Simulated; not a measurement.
A short convergence ladder for CdPt (P4/mmm, 2 atoms in the cell)

```yaml
crystal:
  lattice:
    - [2.97650, 0.00000, 0.00000]
    - [0.00000, 2.97650, 0.00000]
    - [0.00000, 0.00000, 3.83451]
  atoms:
    - { symbol: Cd, position: [0.00000, 0.00000, 0.00000] }
    - { symbol: Pt, position: [0.50000, 0.50000, 0.50000] }
```

Base method: LDA (PW92), default PAW files made with PBE (plane waves).

Base settings: basis.ecutwfc = 420 eV; kpoints.mp_grid.grid = 11 11 9; hamiltonian.xc = lda; hamiltonian.pseudopotentials = {kind: paw} (the program's default PAW files); scf.occupations.method = fermi_dirac; scf.occupations.width = 0.1 eV.

**Zone-centre phonons against the cutoff**

In this ladder: phonons.method = dfpt.

The mesh stays at the base's, so the ladder's end is converged at best in this setting alone.

Frequencies are those of the unrelaxed cell, without the LO-TO term of polar crystals.

The 0.0 at 210 eV is no optical frequency but the acoustic modes' zero: at this far too low cutoff no optical mode comes out with a real, positive frequency. That is an artefact of the basis, not an instability of the crystal.

```csv
basis.ecutwfc,highest zone-centre frequency (cm⁻¹)
210 eV,0.0
250 eV,179.1
295 eV,163.4
355 eV,159.4
420 eV,159.6
505 eV,159.6
630 eV,159.6
```

Coarsest basis.ecutwfc that holds the highest zone-centre frequency within 1 cm⁻¹ of the last step, with all finer ones: 355 eV; the step before is off by 3.8 cm⁻¹.

On the base run: the starting cell comes from a database of computed structures (which also holds hypothetical and non-ambient phases and stackings), without a prior relaxation at this level. Its lattice was rescaled by up to half a per cent. Spin polarisation is off. In the base run, with a pressure of about -8 GPa the cell is away from its equilibrium volume at this level.

Keys are those of the program.
